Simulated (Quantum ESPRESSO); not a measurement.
Quantum ESPRESSO run on rock-salt MgO with one atom displaced (I4mm as started, 2 atoms in the cell): relaxation of the atoms.

Method: PBE, SSSP 1.1.2 efficiency (PBE) pseudopotentials (plane waves; Quantum ESPRESSO).

Input as run:

```fortran
&control
    calculation = 'relax'
    prefix = 'scf'
    outdir = './work'
    pseudo_dir = './'
    forc_conv_thr = 7.8e-03
/
&system
    ibrav = 7
    A = 2.96798879
    C = 4.19737000
    nat = 2
    ntyp = 2
    ecutwfc = 55
    ecutrho = 440
    occupations = 'smearing'
    smearing = 'fd'
    degauss = 0.00147
/
&electrons
    conv_thr = 1e-10
    mixing_beta = 0.3
/
&ions
/
ATOMIC_SPECIES
Mg    24.3050  Mg.pbe-n-kjpaw_psl.0.3.0.UPF
O     15.9990  O.pbe-n-kjpaw_psl.0.1.UPF
ATOMIC_POSITIONS crystal
Mg    0.07147400   -0.03573700   -0.03573700
O     1.00000000   -0.50000000    0.50000000
K_POINTS automatic
10 10 10  0 0 0
```

Log, with long lists cut:

```
     Self-consistent Calculation

     iteration #  1     ecut=    55.00 Ry     beta= 0.30

     total energy              =     -75.47906130 Ry
     estimated scf accuracy    <       0.38844825 Ry

     iteration #  2     ecut=    55.00 Ry     beta= 0.30

     total energy              =     -75.52681441 Ry
     estimated scf accuracy    <       0.02480365 Ry

     iteration #  3     ecut=    55.00 Ry     beta= 0.30

     total energy              =     -75.53022115 Ry
     estimated scf accuracy    <       0.00612039 Ry

   [... 6 blocks of this kind left out ...]

     iteration # 10     ecut=    55.00 Ry     beta= 0.30

     total energy              =     -75.53119956 Ry
     estimated scf accuracy    <          1.4E-09 Ry

     iteration # 11     ecut=    55.00 Ry     beta= 0.30
     End of self-consistent calculation

     Number of k-points >= 100: set verbosity='high' to print the bands.

     the Fermi energy is     6.6007 ev

!    total energy              =     -75.53119956 Ry
     estimated scf accuracy    <          6.7E-12 Ry
     smearing contrib. (-TS)   =       0.00000000 Ry
     internal energy E=F+TS    =     -75.53119956 Ry

     convergence has been achieved in  11 iterations

     Forces acting on atoms (cartesian axes, Ry/au):

     atom    1 type  1   force =    -0.02809696    0.02809696    0.00000000
     atom    2 type  2   force =     0.02809696   -0.02809696    0.00000000

     Total force =     0.056194     Total SCF correction =     0.000002

     BFGS Geometry Optimization
     Energy error            =      3.2E-03 Ry
     Gradient error          =      2.8E-02 Ry/Bohr

   [... lines left out ...]
     the Fermi energy is     6.5963 ev
!    total energy              =     -75.53643714 Ry
     Total force =     0.000065     Total SCF correction =     0.000002
     bfgs converged in   5 scf cycles and   4 bfgs steps
   [... lines left out ...]
     (criteria: energy <  1.0E-04 Ry, force <  7.8E-03 Ry/Bohr)

     End of BFGS Geometry Optimization

     Final energy             =     -75.5364371443 Ry

     File ./work/scf.bfgs deleted, as requested
Begin final coordinates

ATOMIC_POSITIONS (crystal)
Mg               0.0357849452       -0.0178924726       -0.0178924726
O                1.0356890548       -0.5178445274        0.4821554726
End final coordinates

   JOB DONE.
```

The run converged.  The full log also holds: “c_bands:  1 eigenvalues not converged”.

Summary of the result:
```
Property                                                 Result
------------------------------------------------  -------------
Free energy E − TS                                -1027.7256 eV
Top of the valence band (on the code's own zero)        5.73 eV
Gap on the k-point mesh                                 4.83 eV
Largest force (vector length)                        0.001 eV/Å
Relaxation steps                                              4
```

The starting cell has typed, rounded lattice constants, without a prior relaxation at this level. Its lattice was rescaled by up to half a per cent. For this run, on top of that: one atom moved by 0.15 angstrom. With the cell held fixed, the atoms return to the rock-salt arrangement, to within the force threshold.

Cost on one core of a shared machine: roughly 2 min.
